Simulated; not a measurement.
The parent structure is Ca in the fcc (Cu type) structure (space group Fm-3m, No. 225).

Space group Fm-3m (No. 225); a = 5.4552 Å, b = 5.4552 Å, c = 5.4552 Å, α = 90.00°, β = 90.00°, γ = 90.00°

```
atom  site  symmetry       x       y       z
----  ----  --------  ------  ------  ------
Ca      4a      m-3m  0.0000  0.0000  0.0000
```
(The calculation used a cell of 1 atom; values per cell refer to that cell.)

The other end (x = 1) is Ba in the fcc (Cu type) structure (space group Fm-3m, No. 225; a model cell, its experimental status unchecked): 58.30 Å³/atom, gap zero; this end may not be an ambient phase.

Computed with PBEsol, without spin-orbit coupling.

Before the change:

- Shortest interatomic distance: 3.857 Å

One thing is altered: a fraction x = 0.5 of the Ca sites is given to Ba, ordered in a cell of 2 atoms (starting symmetry P4/mmm) and fully relaxed.

Starting cell:

```xyz
2
Lattice="0.0000 -2.9132 -2.9132 0.0000 -2.9132 2.9132 -5.8263 0.0000 0.0000" Properties=species:S:1:pos:R:3 pbc="T T T"
Ca     0.0000     0.0000     0.0000
Ba    -2.9132    -2.9132     0.0000
```

Task: Estimate the effect on the shortest interatomic distance and mixing energy.

Result: The shortest interatomic distance rises by 0.1491 Å (3.857 Å → 4.007 Å); the mixing energy comes out as +0.02 eV/atom (to 0.01 eV only: unlike meshes or grids) (against an end that may be hypothetical).

These are small ordered cells, not random alloys; other orderings at the same x differ. No phonon test of stability was made. Under x(Ba) = 0.5, 2 atoms, P4/mmm the cell changed shape so far that it is another structure. This is not the structure that Ba has at room temperature and ambient pressure.
